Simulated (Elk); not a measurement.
Worked example: self-consistent single point of zinc-blende InN with one atom displaced (R3m, 2 atoms in the cell) in Elk.

Method of the run: LDA (PW92), all-electron FP-LAPW, Elk's shipped species files, APW+lo basis with extra local orbitals (Elk 10.2.4).

The change in words: lattice scaled by 0.98; rgkmax: 8 → 12.39. Reference geometry:
```xyz
2
Lattice="0.0000 2.4775 2.4775 2.4775 0.0000 2.4775 2.4775 2.4775 0.0000" Properties=species:S:1:pos:R:3 pbc="T T T"
In     0.0289     0.0289     0.0289
N      1.2388     1.2388     1.2388
```

Reference input (self-consistent single point, DFT, LDA (PW92), all-electron FP-LAPW, Elk's shipped species files, APW+lo basis with extra local orbitals): xctype = 3; rgkmax = 8; stype = 3; swidth = 0.000734986 Ha; ngridk = 3 3 3; tforce = true; gmaxvr = 18 1/bohr; lmaxapw = 10; lmaxo = 8; nxlo = 2; lorbcnd = true; lradstp = 2. This run's input differs from it in these lines:

```diff
@@ -10,3 +10,3 @@
 rgkmax
-  8.0
+  12.39
 
@@ -46,3 +46,3 @@
 scale
-  6.621193693
+  6.488769819
```

Output (repeated stretches shortened):

```
│ Self-consistent loop started │
│ Loop number : 1 │
 total energy                :     -5937.88656879
│ Loop number : 2 │
 total energy                :     -5937.94151284
RMS change in Kohn-Sham potential (target) :   0.2496126216     (  0.1000000000E-05)
Absolute change in total energy (target)   :   0.5494405366E-01 (  0.1000000000E-03)
│ Loop number : 3 │
 total energy                :     -5937.54910701
RMS change in Kohn-Sham potential (target) :   0.2043706509     (  0.1000000000E-05)
Absolute change in total energy (target)   :   0.3786698163     (  0.1000000000E-03)
│ Loop number : 4 │
   [... lines left out ...]
Absolute change in total energy (target)   :   0.5401739116E+42 (  0.1000000000E-03)
│ Loop number : 9 │
 total energy                :    -0.256980958343E+43
RMS change in Kohn-Sham potential (target) :    7765151.354     (  0.1000000000E-05)
Absolute change in total energy (target)   :   0.1350434779E+42 (  0.1000000000E-03)
│ Loop number : 10 │
 total energy                :    -0.256980958343E+43
RMS change in Kohn-Sham potential (target) :    10145951.54     (  0.1000000000E-05)
Absolute change in total energy (target)   :   0.3376086947E+41 (  0.1000000000E-03)
│ Loop number : 11 │
```

The self-consistent loop diverged, and the program stopped after iteration 10 with an error about degenerate local-orbital radial functions. The reference input converged.

The starting cell has typed, rounded lattice constants, without a prior relaxation at this level. Its lattice was rescaled by up to half a per cent. One atom was moved a little off its site on purpose. For this run, on top of that: lattice scaled by 0.98. Values depend on the basis (sphere radii, cutoffs, local orbitals), which need not be converged. Eigenvalues fell far below the lowest linearisation energy, and at the end the calculated charge was 32 instead of 56 electrons: all 24 valence electrons were missing.

The energies of this diverged run have no physical meaning.

Cost on one core of a shared machine: roughly 90 s.
